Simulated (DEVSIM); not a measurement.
System: Co/ZrO2/p-Ge capacitor, at 300 K.

Layer 1 from the left is ZrO2, thickness (nm) 3.10. Layer 2 from the left is Ge, thickness (nm) 1500, Na (cm⁻³) 1.6e17.

Metal gate on the left, work function 5 eV. Fixed charge at the semiconductor interface 1.3e11 cm⁻² (in units of +e); no interface traps.

This is a model device: material constants are rounded textbook-type values typed into the input, and sizes, dopings and lifetimes were drawn at random. Values at 300 K.

ZrO2: gap (eV) 5.7, affinity (eV) 2.6, permittivity 25. Ge: gap (eV) 0.664, affinity (eV) 4, permittivity 16, Nc (cm⁻³) 1.04e19, Nv (cm⁻³) 6e18.

Model (solved in DEVSIM): 1D Poisson equation in equilibrium, Boltzmann statistics, complete ionisation; no quantum confinement or tunnelling. Metal contacts follow the ideal Schottky-Mott rule: no Fermi-level pinning, no interface dipoles.

**Question.** What does the simulation give for the threshold voltage (band bending 2φF), the flat-band voltage, the minimum of the low-frequency capacitance?

**Answer.** threshold voltage (band bending 2φF) 0.91 V; flat-band voltage 0.43 V; minimum of the low-frequency capacitance 0.231 μF/cm².
